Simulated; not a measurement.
The structure below was relaxed with r2SCAN (PAW, without spin-orbit coupling).

Space group P-3m1 (No. 164); a = b = 5.513 Å, c = 6.170 Å, α = β = 90.00°, γ = 120.00°

```csv
atom,site,symmetry,x,y,z
Sb,2d,3m.,0.3333,0.6667,0.0996
Na,1a,-3m.,0.0000,0.0000,0.0000
Na,2d,3m.,0.6667,0.3333,0.3820
```

Write out a cell with all atoms.


```cif
data_Na3Sb2
_chemical_formula_sum 'Sb2 Na3'
_space_group_name_H-M_alt 'P 1'
_space_group_IT_number 1
_cell_length_a 5.51299
_cell_length_b 5.51299
_cell_length_c 6.17026
_cell_angle_alpha 90.000
_cell_angle_beta 90.000
_cell_angle_gamma 120.000
loop_
_space_group_symop_operation_xyz
  'x, y, z'
loop_
_atom_site_label
_atom_site_type_symbol
_atom_site_fract_x
_atom_site_fract_y
_atom_site_fract_z
_atom_site_occupancy
Sb1 Sb 0.33333 0.66667 0.09965 1
Sb2 Sb 0.66667 0.33333 0.90035 1
Na1 Na 0.00000 0.00000 0.00000 1
Na2 Na 0.33333 0.66667 0.61797 1
Na3 Na 0.66667 0.33333 0.38203 1
```
This is the conventional cell.

Whether these cells are dynamically stable was not tested. All final runs are without spin polarisation. An odd electron count without spin: Na3Sb2. The cell was made from Mg3Sb2 by this change: Mg → Na; the result is a hypothetical phase, not in the database extracts checked. Na3Sb2 changed shape or symmetry markedly on relaxing and may have left the parent's structure type.
